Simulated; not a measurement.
Start from TiO₂ in the rutile structure (space group P4_2/mnm, No. 136; a = 4.643 Å, c = 2.964 Å). Axes: x, y, z lie along a, b, c of the conventional cell.

Computed with an electronic-structure code, PBE, PAW, cutoff 420 eV, without spin-orbit coupling.

Strains are applied to the cell and any free atomic positions relax.

One change was made to it. Results:

The valence-band top at Γ (three highest levels, from the VBM) changes from 0.00, -0.43, -0.43 eV to 0.00, -0.41, -0.43 eV; the energy rises by 2.7 meV/atom; the electron mass goes from 0.58 mₑ along c, 1.2 mₑ across (at Γ) to 0.57 mₑ along z, 1.2 mₑ across (at Γ).

### Question
Which of these changes matches the shifts?
A) tensor shear ε_xz = +1.33 %
B) tensor shear ε_xz = +0.33 %
C) tensor shear ε_xz = +1.67 %
D) tensor shear ε_xz = +2.00 %
E) tensor shear ε_xz = +0.67 %

### Answer
A, tensor shear ε_xz = +1.33 %. For comparison, the valence-band top at Γ in the other runs: tensor shear ε_xz = +0.33 % gives 0.00, -0.43, -0.43 eV; tensor shear ε_xz = +0.67 % gives 0.00, -0.42, -0.43 eV; tensor shear ε_xz = +1.67 % gives 0.00, -0.40, -0.43 eV; tensor shear ε_xz = +2.00 % gives 0.00, -0.39, -0.43 eV.

The levels and masses belong to the bands next to the band gap. Masses are band curvatures over ±0.01 Å⁻¹ around the edge. Whether these cells are dynamically stable was not tested. All final runs are without spin polarisation.
